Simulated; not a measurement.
Data:

End structure of a constructed model of the (111) surface of fcc Ag, a layer of Mo in place of the second plane (bottom of the slab: a bare face, its two planes held):

```
CELL_PARAMETERS angstrom
      2.93338     0.00000     0.00000
     -1.46669     2.54038     0.00000
      0.00000     0.00000    28.50000
ATOMIC_POSITIONS crystal
  Ag 0.33333 0.66667 0.28801
  Ag 0.66667 0.33333 0.37205
  Ag 0.00000 0.00000 0.45644
  Ag 0.33333 0.66667 0.54061
  Mo 0.66667 0.33333 0.62328
  Ag 0.00000 0.00000 0.70569
```

Model: 6-atom slab, 12.1 Å thick at the start with caps and adatoms (thin: gaps and levels are the slab's own), 15x15x1 mesh, Fermi-Dirac 0.1 eV, dipole correction, 2 atoms held, the rest relaxed; held to the start's symmetry, so lower structures may exist; no spin, no spin-orbit, no U. In PBE it lies 0.16 eV a 1x1 cell over the lowest computed structure of the same composition (a layer of Mo in place of the third plane).

Question: Give the work function of the top face at the level PBE.

Answer: 4.07 eV
